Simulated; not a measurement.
A stack in vacuum: ZnO-ML (1×1) on WS2 (1×1), started at parallel, no shift (WS2 trigonal-prismatic (1H); facing O atop S, held by symmetry; ZnO-ML a predicted or substrate-bound sheet, here free; layers strained to one cell).

Methods: PBE+D3(BJ) (plane waves to 420 eV, PAW); PBE+D3(BJ) with spin-orbit coupling (plane waves to 420 eV, PAW); HSE06 (plane waves to 420 eV, PAW). Geometries and values that name no level are of the first. Values not marked SOC have no spin–orbit coupling. Its k-point mesh 12×12×1, Fermi–Dirac width 0.01 eV. HSE06 ran on meshes of its own (9×9×1); its edges and gaps are taken over the mesh and over extra points off it, mostly where PBE has its edges. A dipole correction is on.

Q: Predict its spacing, binding, gap and band alignment.

A: The gap between facing atomic planes is 3.30 Å and the step of the vacuum level across the stack (top less bottom) is +0.13 eV. The in-plane strain of ZnO-ML against the same sheet relaxed alone comes out as -3.4 %, the interaction energy of the frozen layers is -21.4 meV/Å² and the interaction energy without the D3 term at this geometry is +3.9 meV/Å². The PBE gap over the mesh and listed points off it is 1.02 eV, indirect (lowest direct gap 1.92 eV), the valence and conduction edges under the vacuum level of the lower face comes out as 4.80 and 3.78 eV and the HSE06 gap at the same geometry is 2.00 eV. The PBE+SOC gap at the same geometry comes out as 0.91 eV and the valence and conduction offsets, upper less lower, from the shift of the potential inside the sheets comes out as +0.89 and +0.59 eV. The pair of offsets from the separate layers' vacuum levels comes out as +1.12 and +0.82 eV and the alignment is type II (staggered).
